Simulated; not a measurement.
# Defect calculation: Mo on the Al site (Mo_Al) in wurtzite AlN

Computed with PBE, PAW (plane waves to 420 eV). A supercell of 96 sites (3×2×2 repeats of a cell of 8 atoms) was used; the energies come from a 2×2×2 shifted sampling of its zone. Site at the start: the Al site. Charged cells carry a point-charge image correction with potential alignment at far atoms. Dielectric constants: PBE linear response of the host. Host gap at this level: 4.03 eV. Finite-size and sampling errors can reach tenths of an eV here. PBE underestimates the host's gap, which shifts levels and can delocalise carriers. Spin–orbit coupling is left out. Each state is the lowest found from its start.

Formation energies E_f are given with the Fermi level at the valence-band maximum. Chemical conditions: N-rich (Δμ(Al) = -2.74 eV, Δμ(Mo) = -0.80 eV, bounded by MoN (P6_3mc); only phases computed here count, gases as isolated molecules at 0 K). Reference phases: Al: fcc Al, Mo: bcc Mo.

Charges with a result: +2, +1, 0, −1. Others weren't obtained, and one of them could lie lower, also by skipping a charge.

```tsv
charge	moment (μB)	largest move off a lattice site (Å)	image correction with alignment (eV)	E_f, N-rich (eV)	above the lowest spin state (eV)
+2	1.0	0.10	1.30	-0.42	0.00
+1	2.0	0.16	0.43	0.72	0.00
+1†	not spin-polarised	0.18	0.43	–	0.65
0	1.0	0.36	0.00	3.61	0.00
0	3.0	0.22	0.00	3.76	0.15
−1	0.0	0.50	0.01	7.12	0.00
−1	not spin-polarised	0.50	0.01	7.12	0.00
```

† A state of higher energy that isn't settled.

Starting moments that weren't kept: charge −1 began with 4 μB and ended with 0.0.

Transition levels above the valence-band maximum: ε(+2/+1) = 1.14 eV; ε(+1/0) = 2.89 eV; ε(0/−1) = 3.51 eV. On the lower envelope of the bound states, inside the gap: (+2/+1) at 1.14 eV; (+1/0) at 2.89 eV; (0/−1) at 3.51 eV.

Flagged in the runs: a host whose relaxation on this sampling wasn't shown to rest, a strain field that reaches the edge of the cell.
